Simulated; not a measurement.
Functionals compared on O on the 1x1 (111) surface of fluorite (cut with top plane F), one in a 2x2 cell, started at the site 'top Ca', in the program (plane waves, PAW). The structure was relaxed with PBE; the other rows are single points on it, each with its references at the same level. Cutoff 420 eV (500 eV for r2SCAN). The points keep PBE's geometry, so the relaxation of a polaron and the settling of charge on one site are left out. All four functionals used the same 3x3x1 mesh.

Host crystal: fluorite, with a band gap (PBE, scalar-relativistic without spin-orbit coupling).

Model: 37-atom slab, 8.0 Å thick at the start under the adsorbate (thin: gaps and levels are the slab's own), 3x3x1 mesh, Fermi-Dirac 0.01 eV, dipole correction, 16 atoms held, the rest relaxed; start symmetry kept, larger cells not searched; spin-polarised, ending with about 2.0 μB a cell; orders that need a larger cell were not tried, no spin-orbit, no U, no dispersion correction. It is one chosen start, not shown to be the lowest state of the adsorbate. These notes are the PBE run's. r2SCAN: The program's check for a lower electronic state was not made. HSE06: The program's check for a lower electronic state was not made. Adsorption energies are against ½ O2(g). A negative adsorption energy means that the adsorbate is more stable on the surface than in its reference.

| functional | adsorption energy (eV) | gap of the slab on its k-mesh (eV) | highest filled level below the top vacuum level (eV) | magnetic moment of the cell (μB) |
|---|---|---|---|---|
| PBE | 2.84 | 1.20 | 7.92 | 2.00 |
| RPBE | 2.75 | 1.33 | 7.85 | 2.00 |
| r2SCAN | 2.55 | 2.33 | 8.35 | 2.00 |
| HSE06 | (withheld) | (withheld) | (withheld) | 2.00 |

Problem. What belongs in the gaps?

Solution. 
- HSE06, adsorption energy (eV): 2.55
- HSE06, gap of the slab on its k-mesh (eV): 4.13
- HSE06, highest filled level below the top vacuum level (eV): 9.39

The program is a code for electronic structure.
